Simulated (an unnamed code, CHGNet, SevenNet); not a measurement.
PbF₄ (I4/mmm, No. 139): c axis length by level of theory

No measured value is used here.

Problem. Put these levels in order of the c axis length that they give for PbF₄ (I4/mmm, No. 139), smallest first: CHGNet-r²SCAN, PBE (unnamed code), PBEsol (unnamed code), SevenNet-0.

Solution. CHGNet-r²SCAN (7.797 Å), PBEsol (8.336 Å), SevenNet-0 (8.558 Å), PBE (8.938 Å)

Density-functional levels without +SOC have no spin–orbit coupling. PBE: the cell is over a tenth larger than the published one: the level's own overestimate first of all, though another phase or state, or a fault of the published cell, is possible. The unnamed code's density-functional and Hartree–Fock values are scalar-relativistic unless marked +SOC, with PAW data made under PBE.

Machine-learned potentials (CHGNet-r²SCAN, SevenNet-0) are trained on DFT data: a solid inside that data is no test of them.
